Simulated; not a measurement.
The parent structure is Nb in the bcc (W type) structure (space group Im-3m, No. 229; a = 3.248 Å; relaxed with 0.1 eV smearing). Axes: x, y, z lie along the cube axes.

The values are results of plane-wave PAW DFT at the LDA level (unnamed code 420 eV), no SOC, not measurements.

Perturbation: a pure shear with ε_xy = ε_yx = 0.0171; the atoms relax in the strained cell.

Question: Predict the stress tensor and what it implies for the stiffness.

Answer: Stress of the strained cell less that of the base (GPa, compression positive):
```
    0.0    -0.4     0.0
   -0.4     0.0     0.0
    0.0     0.0     0.2
```

Then −Δσ/γ with γ = 2ε = 0.0342 gives secant stiffness values (nonlinear terms included at this strain): C66 ≈ 10 GPa.

Whether these cells are dynamically stable was not tested. All final runs are without spin polarisation.
